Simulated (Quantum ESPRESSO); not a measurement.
Quantum ESPRESSO 7.5, DFT, PBE, plane waves, SSSP 1.1.2 efficiency PBE: Al(111) slab of 7 layers, 1x1, atoms displaced (Al7), unrelaxed, 7 atoms. Basis and mesh were picked for this test and aren't claimed converged.

| Quantity | Value |
|---|---|
| cell | 2.86, 2.86, 23.03 Å; 90, 90, 60° |
| distance to the nearest atom | 2.73 to 2.86 Å |
| task | scf |
| k mesh | 8×8×1 |
| ecutwfc | 45 Ry |
| ecutrho | 360 Ry |
| occupations | smearing |
| smearing | mv |
| degauss | 0.02 Ry |
| conv_thr | 7e-09 Ry |
| tprnfor | true |
| tstress | false |
| k-point pools (-nk) | 8 |
| diagonalization | david (default) |
| k-points computed | 34 |
| bands | 15 |
| electrons | 21 |
| G-vectors of the density | 127523 |
| FFT grid | 36×36×270 |

One run each.

All on 8 ranks. Base settings, kept where nothing else is said: mixing_mode = plain (default), mixing_beta = 0.7 (default), mixing_ndim = 8 (default). The settings tried:
- mixing_ndim = 4
- mixing_beta = 0.1
- mixing_mode = TF
- mixing_mode = local-TF, mixing_beta = 0.1
- mixing_mode = local-TF, mixing_beta = 0.4
- mixing_mode = TF, mixing_beta = 0.4
- mixing_ndim = 16
- mixing_beta = 0.4
- the base settings
- mixing_beta = 0.2
- mixing_mode = local-TF
- mixing_mode = TF, mixing_beta = 0.1
- mixing_beta = 1
- mixing_mode = local-TF, mixing_beta = 0.2
- mixing_ndim = 2
- mixing_mode = TF, mixing_beta = 0.2
- mixing_mode = TF, mixing_beta = 1

Name the extremes by SCF iterations: fewest, most, and any that don't converge.

Fewest SCF iterations, with those close behind: mixing_mode = local-TF (14); mixing_ndim = 16 (16); mixing_mode = TF, mixing_beta = 1 (17). Most among those that reach the base run's result: mixing_ndim = 4 (38); mixing_mode = TF, mixing_beta = 0.1 (37); mixing_mode = TF, mixing_beta = 0.2 (35). No convergence: mixing_ndim = 2 (not converged after the 100 iterations allowed).

```json
[
 {"setting": "mixing_mode = local-TF", "SCF iterations": "14", "end": "converged"},
 {"setting": "mixing_ndim = 16", "SCF iterations": "16", "end": "converged"},
 {"setting": "mixing_mode = TF, mixing_beta = 1", "SCF iterations": "17", "end": "converged"},
 {"setting": "mixing_beta = 0.4", "SCF iterations": "18", "end": "converged"},
 {"setting": "mixing_mode = local-TF, mixing_beta = 0.4", "SCF iterations": "18", "end": "converged"},
 {"setting": "mixing_mode = TF", "SCF iterations": "19", "end": "converged"},
 {"setting": "the base settings", "SCF iterations": "20", "end": "converged"},
 {"setting": "mixing_beta = 0.2", "SCF iterations": "20", "end": "converged"},
 {"setting": "mixing_mode = TF, mixing_beta = 0.4", "SCF iterations": "20", "end": "converged"},
 {"setting": "mixing_beta = 0.1", "SCF iterations": "23", "end": "converged"},
 {"setting": "mixing_beta = 1", "SCF iterations": "23", "end": "converged"},
 {"setting": "mixing_mode = local-TF, mixing_beta = 0.2", "SCF iterations": "23", "end": "converged"},
 {"setting": "mixing_mode = local-TF, mixing_beta = 0.1", "SCF iterations": "28", "end": "converged"},
 {"setting": "mixing_mode = TF, mixing_beta = 0.2", "SCF iterations": "35", "end": "converged"},
 {"setting": "mixing_mode = TF, mixing_beta = 0.1", "SCF iterations": "37", "end": "converged"},
 {"setting": "mixing_ndim = 4", "SCF iterations": "38", "end": "converged"},
 {"setting": "mixing_ndim = 2", "SCF iterations": "100", "end": "not converged"}
]
```
